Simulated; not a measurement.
## BaTiO3: energy against volume

BaTiO3 (cubic perovskite, Pm-3m, 12.513 Å³/atom at rest, cube axes along x, y and z) under an equal strain ε along all three axes. PBEsol in a plane-wave DFT program (PAW, default set), 420 eV, 8×8×8 Γ-centred mesh, Fermi-Dirac smearing 0.05 eV; ions are relaxed within the symmetry of each cell.

Here V stands for volume and E for E less E0.

| volume (Å³/atom) | E less E0 (meV/atom) | pressure (GPa) |
|---|---|---|
| 11.849 | 21.79 | 11.09 |
| 12.068 | 9.45 | 7.07 |
| 12.289 | 2.27 | 3.38 |
| 12.513 | 0.00 | -0.01 |
| 12.740 | 2.16 | -3.11 |
| 12.969 | 8.74 | -5.95 |
| 13.201 | 19.25 | -8.55 |
| 13.673 | ? | ? |

Question: Fit E against V with the third-order Birch-Murnaghan form, a cubic in V^(-2/3), and predict the withheld value at V = 13.673.

Answer: With u = V^(-2/3) - 0.186, the rows have u = 0.006403, 0.004068, 0.001783, -0.000465, -0.002676, -0.004840, -0.006969. Least squares gives E = 0.061 + 426.79·u + 460052·u² + 514916·u³. Residuals (row less fit): 0.000, 0.005, -0.017, 0.038, -0.043, 0.026, -0.006; standard error 0.038 (degrees of freedom: 3). Its minimum lies at u = -0.000464, so V0 = (0.185536)^(-3/2) = 12.51. There d²E/du² = 918700 and d³E/du³ = 3089000, so B0 = (4/9) × 12.51^(-7/3) × 918700 × 0.160218 = 180 GPa (the last factor turns the table's units into GPa). At the withheld row, u = -0.011113, so E = 0.061 + 426.79 × (-0.011113) + 460052 × (-0.011113)² + 514916 × (-0.011113)³ = 51.427 meV/atom. The calculation gives 51.38 meV/atom, 0.047 meV/atom below the prediction (0.1 % of the range of E, the withheld row included). The row lies outside the fitted rows, so this is an extrapolation. From the scatter of the fitted rows alone, a prediction at this place has a standard error of 0.232 meV/atom, so the miss is 0.2 times that.

The primitive cell can neither tilt nor turn polar against its symmetry, as such crystals can under strain. Other structures, which can take over under pressure, weren't tried. BaTiO3 is here the ideal cubic form; the compound distorts at low or room temperature. Rows are the converged runs of the series near zero and its far end; series whose fitted rows scatter by over a few per cent of the range, as at a crossing or softening among them, aren't shown in this form.
